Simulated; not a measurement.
**Response to strain in BaTe**

Start from BaTe in the rock salt structure (space group Fm-3m, No. 225; a = 7.0644 Å). Axes: x, y, z lie along the cube axes.

Strains are applied to the cell and any free atomic positions relax; under biaxial strain the out-of-plane vector relaxes too.

Calculations: DFT with PBE, PAW potentials and a 420 eV plane-wave cutoff, spin-orbit coupling left out.

Notes on the quantities. energy relative to the base: free energy F.

| biaxial strain, plane normal [001], relaxed out of plane (%) | energy relative to the base (meV/atom) |
|---|---|
| -3 | 20.7 |
| -2.5 | 14.1 |
| -2 | ? |
| -1.5 | 4.9 |
| -1 | 2.1 |
| -0.5 | 0.5 |
| 0 | 0.0 |

Question: Fit ΔE = Aε² + Bε³ (ε in %) to the rows shown and predict the withheld row.

Answer: Least squares on the printed values gives A = 2.04 and B = -0.088 meV/atom (largest residual 0.0 meV/atom); this predicts 8.9 meV/atom, and the run gives 8.8 meV/atom, in agreement.

Whether these cells are dynamically stable was not tested.
